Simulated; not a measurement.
Abridged output:

```
Relaxation: its limit of steps is 50 (relax.max_steps)
Pseudopotential: Hf, paw, valence charge 26
Pseudopotential: S, paw, valence charge 6
Crystal: 3 atoms, lattice volume = 62.603 Å³
Basis set: ecut = 420 eV, 1203 PW (Γ), exchange–correlation on 50×48×80 points (8 copies of the dense FFT grid, shifted against one another)
Bands: 23, of which v1, the nominal top of the filled ones, is band 19 counted from 1 (18 counted from 0)
Symmetry: 4 space group operations
k-points: 204 of 726
Functional: x = pbesol(κ = 0.804, μ = 0.12345679012345678), c = pbesol(β = 0.046)
SCF iter   1: F=—  HF=-17373.519994 eV  |F-HF|=—  |Δ(HF+E_count)|=         —  Δρ=5.55e-3  dr2=3.58e-2  ethr=1.77e-3  ⟨swp⟩=5.4  Hψ=19741  notcnv=0
SCF iter   2: F=—  HF=-17373.512936 eV  |F-HF|=—  |Δ(HF+E_count)|=   7.06e-3  Δρ=1.83e-3  dr2=2.37e-3  ethr=9.43e-5  ⟨swp⟩=1.8  Hψ=6883  notcnv=0
SCF 1 converged in 10 iterations: F = -17373.512762 eV  dr2 = 3.49e-11
relax step   1: F+E_penalty+E_count = -17373.51276206 eV  Δ(F+E_penalty+E_count) = +0.000e0 eV  max|allowed force component| = 2.899e-1 eV/Å  Δτ_max = 0.0000 Å  (10 SCF iters, accepted)
Crystal: 3 atoms, lattice volume = 62.603 Å³
SCF iter   1: F=—  HF=-17373.512302 eV  |F-HF|=—  |Δ(HF+E_count)|=         —  Δρ=2.23e-3  dr2=3.22e-3  ethr=7.53e-6  ⟨swp⟩=2.0  Hψ=17820  notcnv=0
SCF iter   2: F=—  HF=-17373.511599 eV  |F-HF|=—  |Δ(HF+E_count)|=   7.02e-4  Δρ=1.31e-3  dr2=1.15e-3  ethr=7.53e-6  ⟨swp⟩=1.0  Hψ=4692  notcnv=0
SCF 2 converged in 9 iterations: F = -17373.511272 eV  dr2 = 6.29e-11
relax step   2: F+E_penalty+E_count = -17373.51127194 eV  Δ(F+E_penalty+E_count) = +1.490e-3 eV  max|allowed force component| = 3.517e-1 eV/Å  Δτ_max = 0.0543 Å  (9 SCF iters, rejected (line search))
Crystal: 3 atoms, lattice volume = 62.603 Å³
SCF iter   1: F=—  HF=-17373.521258 eV  |F-HF|=—  |Δ(HF+E_count)|=         —  Δρ=1.07e-3  dr2=7.27e-4  ethr=2.22e-5  ⟨swp⟩=3.2  Hψ=14067  notcnv=0
SCF iter   2: F=—  HF=-17373.521111 eV  |F-HF|=—  |Δ(HF+E_count)|=   1.48e-4  Δρ=6.19e-4  dr2=2.54e-4  ethr=1.91e-6  ⟨swp⟩=1.0  Hψ=6324  notcnv=0
SCF 3 converged in 8 iterations: F = -17373.521019 eV  dr2 = 2.20e-10
relax step   3: F+E_penalty+E_count = -17373.52101916 eV  Δ(F+E_penalty+E_count) = -8.257e-3 eV  max|allowed force component| = 1.164e-2 eV/Å  Δτ_max = 0.0269 Å  (8 SCF iters, accepted)
Crystal: 3 atoms, lattice volume = 62.603 Å³
SCF iter   1: F=—  HF=-17373.521055 eV  |F-HF|=—  |Δ(HF+E_count)|=         —  Δρ=1.05e-4  dr2=8.16e-6  ethr=6.36e-8  ⟨swp⟩=2.6  Hψ=12298  notcnv=0
SCF iter   2: F=—  HF=-17373.521038 eV  |F-HF|=—  |Δ(HF+E_count)|=   1.71e-5  Δρ=6.07e-5  dr2=2.66e-6  ethr=2.15e-8  ⟨swp⟩=1.0  Hψ=6324  notcnv=0
SCF 4 converged in 6 iterations: F = -17373.521037 eV  dr2 = 7.09e-11
relax step   4: F+E_penalty+E_count = -17373.52103705 eV  Δ(F+E_penalty+E_count) = -1.790e-5 eV  max|allowed force component| = 1.368e-3 eV/Å  Δτ_max = 0.0016 Å  (6 SCF iters, accepted)
SCF converged after 6 iterations
Free energy (F): -17373.521037 eV
Internal energy: -17373.521005 eV  (E = F + TS)
E sigma→0 (E₀):  -17373.521021 eV
Entropy (-TS):   -0.000032 eV (-0.011 meV/atom)
Fermi energy:    10.636732 eV
  E_disp       = -0.980624  (pairwise vdW)
--- Forces (eV/Å), atoms counted from 1 ---
  atom   1  Hf     0.00000000     0.00000000     0.00000000
  atom   2  S     -0.00000000     0.00136848     0.00023507
  atom   3  S      0.00000000    -0.00136848    -0.00023507
--- Stress (GPa, compression-positive) ---
       -4.236124      -0.000000       0.000000
       -0.000000      -0.802832      -0.127169
        0.000000      -0.127169      -0.322880
  P = ⅓ Tr σ = -1.7873 GPa (-17.873 kbar)
--- Relaxed structure (4 steps of the walk, 3 accepted, 0 SCFs on fresh bases) ---
  atoms:
    - { symbol: Hf, position: [0.0, 0.0, 0.0] }
    - { symbol: S, position: [0.6642933671518793, 0.32858673430375845, 0.25774245179213384] }
    - { symbol: S, position: [0.3357066328481206, 0.6714132656962413, 0.7422575482078662] }
```

Problem. What was computed, and what are the main results?

Solution. HfS2, 3 atoms in the cell, with PBEsol-D3(BJ)/PAW, no SOC. The last SCF converged to F = -17373.521037 eV, or -5791.1737 eV per atom, at a pressure of -1.79 GPa. The total energy compares only with runs of the same code, potentials and settings.

With Hf present, leaving out spin-orbit coupling can change the band edges. The cells carry an imposed strain or load. No phonon test of stability was made. The cell was made from HfS2 in the CdI2 type structure (space group P-3m1, No. 164; layered, stacked along the Cartesian z axis) by this change: uniaxial strain ε_xx = +3.00 %.

Keys are those of the program.
